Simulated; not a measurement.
The reference is GaAgS2 in the chalcopyrite structure (space group I-42d, No. 122; a = 5.651 Å, c = 10.499 Å). Axes: x, y, z lie along a, b, c of the conventional cell.

All numbers come from Kohn–Sham DFT with the PBEsol functional, run with PAW and 420 eV plane waves, scalar-relativistic without spin-orbit coupling.

Base values:

| Quantity | Value |
|---|---|
| Pressure | 0.0 kbar |
| Band gap | 0.93 eV |

The change: tensor shear ε_xz = +0.82 % (engineering shear γ = 0.0164), atoms relaxed at fixed cell.

### Question
Estimate the effect on the pressure, band gap and energy relative to the base.

### Answer
The pressure (mean of the normal stresses, compression positive) hardly moves (0.0 kbar against -0.1 kbar); the band gap is still 0.93 eV; the energy goes up by 0.5 meV/atom.

The cells carry an imposed strain or load. No phonon test of stability was made.
